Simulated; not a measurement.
The starting structures come from a database of crystals and need not be the phases stable at ambient conditions.

Consider the following.

```yaml
crystal:
  lattice:
    - [3.38795, 0.00000, 0.00000]
    - [0.00000, 6.58922, 0.00000]
    - [0.00000, 0.00000, 5.63274]
  atoms:
    - { symbol: Zr, position: [0.75000, 0.89158, 0.75154] }
    - { symbol: Zr, position: [0.25000, 0.10842, 0.24846] }
    - { symbol: Zr, position: [0.25000, 0.39158, 0.74846] }
    - { symbol: Zr, position: [0.75000, 0.60842, 0.25154] }
    - { symbol: O, position: [0.25000, 0.65924, 0.97802] }
    - { symbol: O, position: [0.75000, 0.34076, 0.02198] }
    - { symbol: O, position: [0.75000, 0.15924, 0.52198] }
    - { symbol: O, position: [0.25000, 0.84076, 0.47802] }
    - { symbol: O, position: [0.25000, 0.07650, 0.86074] }
    - { symbol: O, position: [0.75000, 0.92350, 0.13926] }
    - { symbol: O, position: [0.75000, 0.57650, 0.63926] }
    - { symbol: O, position: [0.25000, 0.42350, 0.36074] }
```

Space group of this cell: Pnma. The cell is taken as given; by r2SCAN its mean pressure is -9.0 GPa.

The current runs along the normal of the first two printed vectors. All runs by the program, plane waves and PAW, without spin-orbit coupling; the base is r2SCAN.

```
run                                                      mean pressure (GPa)  gap (eV)  mid-gap κ (1/Å)
-------------------------------------------------------  -------------------  --------  ---------------
base                                                                    -9.0      3.37            0.451
all lengths scaled by 0.98                                               7.7      3.52            0.455
all lengths scaled by 1.02                                             -21.6      3.21            0.447
lda in place of r2scan                                                 -18.4      2.81            0.423
lengths across the current scaled by 0.98, ions clamped                  1.7       ___              ___
lengths across the current scaled by 1.02, ions clamped                -17.7      3.38            0.437
lengths along the current scaled by 0.97, ions clamped                  -0.9       ___              ___
lengths along the current scaled by 1.03, ions clamped                 -15.6      3.09            0.462
pbesol in place of r2scan                                              -12.4      2.81            0.423
```

Task: Complete the blanks.

Result: 
- lengths across the current scaled by 0.98, ions clamped, gap (eV): 3.32
- lengths across the current scaled by 0.98, ions clamped, mid-gap κ (1/Å): 0.467
- lengths along the current scaled by 0.97, ions clamped, gap (eV): 3.64
- lengths along the current scaled by 0.97, ions clamped, mid-gap κ (1/Å): 0.435
